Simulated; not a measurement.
Response to strain in Sn

The reference is Sn in the diamond structure (space group Fd-3m, No. 227; a = 6.4745 Å; relaxed with 0.1 eV smearing). Axes: x, y, z lie along the cube axes.

Strains are applied to the cell and any free atomic positions relax.

Computed with an electronic-structure code, LDA, PAW, cutoff 420 eV, no spin-orbit coupling.

Candidates:
(a) tensor shear ε_xy = +0.29 %
(b) tensor shear ε_xy = +2.00 %
(c) tensor shear ε_xy = +1.71 %

Notes on the quantities. energy relative to the base: free energy F.

Q: Order them by energy relative to the base, lowest first.

A: (a) tensor shear ε_xy = +0.29 % (+0.1 meV/atom), (c) tensor shear ε_xy = +1.71 % (+3.6 meV/atom), (b) tensor shear ε_xy = +2.00 % (+4.9 meV/atom)

No phonon test of stability was made.
